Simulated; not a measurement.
The parent structure is V in the bcc (W type) structure (space group Im-3m, No. 229; a = 2.959 Å).

The other end (x = 1) is Sc in the bcc (W type) structure (space group Im-3m, No. 229; the high-temperature form of Sc): 23.87 Å³/atom, gap zero; at ambient conditions Sc is hcp instead.

Computed with Kohn–Sham DFT with the PBEsol functional, run with PAW and 420 eV plane waves, without spin-orbit coupling.

Before the change:

* **Shortest interatomic distance**: 256.2 pm
* **Band gap**: zero

Now apply this change: Sc replaces 50.0 % of the V, ordered in a cell of 4 atoms (starting symmetry P4/nmm) and fully relaxed.

Starting cell:

```
CELL_PARAMETERS angstrom
      0.00000    -3.32677     0.00000
      0.00000     0.00000    -3.32677
      6.65354     0.00000     0.00000
ATOMIC_POSITIONS crystal
  Sc 0.00000 0.00000 0.00000
  Sc 0.50000 0.50000 0.75000
  V  0.00000 0.00000 0.50000
  V  0.50000 0.50000 0.25000
```

Question: What happens to the mixing energy, shortest interatomic distance and band gap?

Answer: The mixing energy comes out as +0.04 eV/atom (to 0.01 eV only: unlike meshes or grids) (against bcc Sc, not the ambient hcp form); the shortest interatomic distance drops by 7.8 pm (256.2 pm → 248.4 pm); the band gap is still zero.

These are small ordered cells, not random alloys; other orderings at the same x differ. Stability against distortions was not tested. Starting moments died away, wholly or in part, for x(Sc) = 0.5, 4 atoms, P4/nmm and the base; another magnetic solution may exist. All final runs are without spin polarisation. Sc has a high density of states at the Fermi level and may be magnetic at this level.
